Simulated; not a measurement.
Effect of one layer a cell, next layer shifted by a/√3 one way, start R3m on BN

The reference is BN in the h-BN type structure (space group P6_3/mmc, No. 194; a = 2.506 Å, c = 6.616 Å; layered, stacked along the Cartesian z axis).

Modification: the layers are restacked (one layer a cell, next layer shifted by a/√3 one way, start R3m; a/√3 is a third of the long diagonal of a hexagonal layer's cell, and shifts in brackets are in units of the in-plane vectors) and relaxed.

Calculations: unnamed code, PBE-D3(BJ), PAW, cutoff 420 eV, no spin-orbit coupling, earlier PAW set. k-mesh 15×15×15 (Γ-centred); smearing 0.05 eV (Fermi–Dirac), for the changed cell.

Volume per atom: 8.95 Å³ (base 8.99 Å³)
Shortest interatomic distance: 1.447 Å (base 1.447 Å)
Energy relative to the base (σ→0): 0 meV/atom
Band gap: 4.17 eV (base 4.24 eV)
Gap character (in this cell's own zone, which can be folded): indirect, Γ–S₀ (92 % along) → F

Stability against distortions was not tested. Labels are those of the standard path for the cell's own space group.
